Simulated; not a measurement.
Output of an unnamed-code run (abridged):

```
WARN the atoms were moved onto the symmetric positions of the space group found under crystal.symmetry.tolerance 1.0e-5 (fractional …
Pseudopotentials: kind: paw
Pseudopotential: Ba, paw, valence charge 10
Pseudopotential: S, paw, valence charge 6
Crystal: 8 atoms, lattice volume = 216.740 Å³
Basis set: ecut = 420 eV, 4219 PW (Γ), exchange–correlation on 96×96×60 points (8 copies of the dense FFT grid, shifted against one another)
Bands: 36, of which v1, the nominal top of the filled ones, is band 28 counted from 1 (27 counted from 0)
Symmetry: 8 space group operations
Space group: P-421m (ITA 113), of the structure as read, at distance tolerance 6.0e-5 Å
k-points: 9 of 45 (time reversal used)
PAW frozen core: Ba, regenerated for the run's functional, and the local potential with it
PAW frozen core: S, regenerated for the run's functional, and the local potential with it
Initial density: superposition of atomic densities (chi_scale 0.1, normalization cell, long waves kept (reshape's long-wave potential 0.00 eV rms))
Initial wavefunctions: pseudopotential atomic-orbital guess
Eigensolver: davidson
Functional: x = pbesol(κ = 0.804, μ = 0.12345679012345678), c = pbesol(β = 0.046)
SCF iter   1: F=—  HF=-17048.098742 eV  |F-HF|=—  |Δ(HF+E_count)|=         —  Δρ=4.69e-2  dr2=1.40e1  ethr=3.10e-3  ⟨swp⟩=5.8  Hψ=1450  notcnv=0  defer=49
all-band conjugate gradients solve this SCF's bands
preconditioner: auto → Resta (q_TF=auto, 2.177 Å⁻¹)
SCF iter   2: F=—  HF=-17044.413825 eV  |F-HF|=—  |Δ(HF+E_count)|=    3.68e0  Δρ=2.11e-2  dr2=1.84e0  ethr=3.10e-3  ⟨swp⟩=3.9  Hψ=794  notcnv=0  defer=50
SCF iter   3: F=—  HF=-17043.795613 eV  |F-HF|=—  |Δ(HF+E_count)|=   6.18e-1  Δρ=6.91e-3  dr2=1.85e-1  ethr=3.10e-3  ⟨swp⟩=4.0  Hψ=558  notcnv=0  defer=53
SCF iter   4: F=—  HF=-17043.739283 eV  |F-HF|=—  |Δ(HF+E_count)|=   5.63e-2  Δρ=1.74e-3  dr2=9.24e-3  ethr=3.30e-4  ⟨swp⟩=3.6  Hψ=641  notcnv=0  defer=54
SCF iter   5: F=—  HF=-17043.739602 eV  |F-HF|=—  |Δ(HF+E_count)|=   3.19e-4  Δρ=6.30e-4  dr2=1.11e-3  ethr=1.65e-5  ⟨swp⟩=3.0  Hψ=487  notcnv=0  defer=54
SCF iter   6: F=—  HF=-17043.739898 eV  |F-HF|=—  |Δ(HF+E_count)|=   2.96e-4  Δρ=1.16e-4  dr2=3.74e-5  ethr=1.98e-6  ⟨swp⟩=2.0  Hψ=460  notcnv=0  defer=54
SCF iter   7: F=—  HF=-17043.739911 eV  |F-HF|=—  |Δ(HF+E_count)|=   1.30e-5  Δρ=3.20e-5  dr2=2.66e-6  ethr=6.69e-8  ⟨swp⟩=2.1  Hψ=542  notcnv=0  defer=54
SCF iter   8: F=—  HF=-17043.739914 eV  |F-HF|=—  |Δ(HF+E_count)|=   2.80e-6  Δρ=5.90e-6  dr2=1.01e-7  ethr=4.75e-9  ⟨swp⟩=2.7  Hψ=504  notcnv=0  defer=54
SCF iter   9: F=-17043.739914 eV  HF=-17043.739914 eV  |F-HF|=3.59e-9  |Δ(HF+E_count)|=   5.66e-8  Δρ=1.57e-6  dr2=6.66e-9  ethr=1.79e-10  ⟨swp⟩=17.4  Hψ=2240  notcnv=0
SCF 1 converged in 9 iterations: F = -17043.739914 eV  dr2 = 6.66e-9
SCF converged after 9 iterations
Free energy (F): -17043.739914 eV
Harris-Foulkes:  -17043.739914 eV  (|F-HF|=3.59e-9)
Internal energy: -17043.739914 eV  (E = F + TS)
E sigma→0 (E₀):  -17043.739914 eV
Fermi energy:    6.017825 eV
--- Per-component energies (eV) ---
  E_band       = -143.765572
  E_kinetic    = 942.271153
  E_local      = -1383.967757  (includes V_loc(G=0)·N_el)
  E_nonlocal   = 396.114560
  E_hartree    = 396.003217
  E_xc         = -917.218825
  E_vxc        = -746.670686  (∫ρ·V_xc dr)
  E_paw        = -13773.405460  (= ΣΔE_a)
  E_vpaw       = -143.519371  (= ΣTr[D̂ρ^β])
  E_aug_tail   = -0.000006  (compensation charges beyond the density's cutoff)
  E_ewald      = -2704.211369
  E_core_change = 0.674571  (= ΣΔE_core)
  E_smearing   = -0.000000  (= −TS)
  E_closure    = -0.000000  (closes the sum)
  Σ components = -17043.739914   (vs F -17043.739914, Δ=0.00e0)
--- Forces (eV/Å), atoms counted from 1 ---
  atom   1  Ba    -0.00000000    -0.00000000     0.00000000
  atom   2  Ba    -0.00000000     0.00000000     0.00000000
  atom   3  S     -0.13087159     0.13087159    -0.23330783
  atom   4  S      0.13087159     0.13087159     0.23330783
  atom   5  S      0.13087159    -0.13087159    -0.23330783
  atom   6  S     -0.13087159    -0.13087159     0.23330783
  atom   7  S     -0.00000000     0.00000000     0.37409014
  atom   8  S     -0.00000000    -0.00000000    -0.37409014
  max |Σ_I F_I| component: 8.46e-17 eV/Å
--- Stress (GPa, compression-positive) ---
       -4.543874       0.000000       0.000000
        0.000000      -4.543874      -0.000000
        0.000000      -0.000000      -4.541575
  P = ⅓ Tr σ = -4.5431 GPa (-45.431 kbar)
  The stress holds the Pulay correction. Without it, at fixed plane waves, as pw.x and ABINIT print it: P = -4.5645 GPa
--- Band table (eV; the first three rows and the last of 9) ---
  k-point 0: bands = ["-21.1224", "-21.1135", "-9.2621", "-9.0381", "-7.2005", "-7.2005", "-6.3369", "-6.3369", "-6.1196", "-6.1035", "-5.5116", "-5.5116", "-3.6774", "-3.6648", "0.8434", "0.8434", "2.0444", "2.1584", "2.5510", "2.5510", "2.7319", [...]
  k-point 1: bands = ["-21.1139", "-21.1056", "-9.2395", "-8.9924", "-7.0622", "-7.0622", "-6.3118", "-6.3118", "-6.2681", "-6.2538", "-5.6606", "-5.6606", "-3.7423", "-3.6497", "0.7505", "0.7505", "1.5153", "2.0549", "2.4832", "2.4832", "3.0783", [...]
  k-point 2: bands = ["-21.1001", "-21.0927", "-9.2063", "-8.9150", "-6.7233", "-6.7233", "-6.4813", "-6.4701", "-6.2739", "-6.2739", "-6.0161", "-6.0161", "-3.8347", "-3.7073", "0.6115", "0.6115", "1.1027", "1.9447", "2.3746", "2.3746", "3.6500", [...]
  k-point 8: bands = ["-21.0973", "-21.0954", "-9.1053", "-9.0325", "-6.9607", "-6.9546", "-6.3245", "-6.3018", "-6.3002", "-6.2512", "-5.8581", "-5.8214", "-3.8769", "-3.8288", "0.5537", "0.6559", "1.4067", "1.6463", "2.4453", "2.4912", "3.6735", [...]
```

The structure:

```
CELL_PARAMETERS angstrom
      7.09656     0.00000     0.00000
      0.00000     7.09656     0.00000
      0.00000     0.00000     4.30370
ATOMIC_POSITIONS crystal
  Ba 0.50000 0.50000 0.00000
  Ba 0.00000 0.00000 0.00000
  S  0.67788 0.82212 0.47519
  S  0.82212 0.32212 0.52481
  S  0.32212 0.17788 0.47519
  S  0.17788 0.67788 0.52481
  S  0.50000 0.00000 0.21151
  S  0.00000 0.50000 0.78849
```

Q: Reconstruct the input of this run.

A: Other spellings and defaults could give the same log, and not every line can be read from it. The input that was run (DFT, PBEsol, plane waves, PAW files made with PBE):

Unnamed-code input:
```yaml
crystal:
  lattice:
    - [7.096561, 0.000000, 0.000000]
    - [0.000000, 7.096561, 0.000000]
    - [0.000000, 0.000000, 4.303703]
  atoms:
    - { symbol: Ba, position_ang: [3.548281, 3.548281, 0.000000] }
    - { symbol: Ba, position_ang: [0.000000, 0.000000, 0.000000] }
    - { symbol: S, position_ang: [4.810617, 5.834225, 2.045077] }
    - { symbol: S, position_ang: [5.834225, 2.285944, 2.258626] }
    - { symbol: S, position_ang: [2.285944, 1.262336, 2.045077] }
    - { symbol: S, position_ang: [1.262336, 4.810617, 2.258626] }
    - { symbol: S, position_ang: [3.548281, 0.000000, 0.910276] }
    - { symbol: S, position_ang: [0.000000, 3.548281, 3.393427] }
basis:
  ecutwfc: 420.0
kpoints:
  mp_grid: { grid: [3, 3, 5] }
hamiltonian:
  xc: pbesol
  pseudopotentials: { paw: { folder: ./paw }, kind: paw }
scf:
  occupations: { method: fixed }
output:
  forces: true
  eigenvalues: true
  stress: true
```

The starting cell comes from a database of computed structures (which also holds hypothetical and non-ambient phases and stackings), without a prior relaxation at this level. Its lattice was rescaled by a random factor within 2.5 % of one. With a pressure of about -5 GPa the cell is away from its equilibrium volume at this level. The unnamed code's pressure includes its estimate of the finite-basis (Pulay) stress.

The unnamed code is a program for electronic structure.
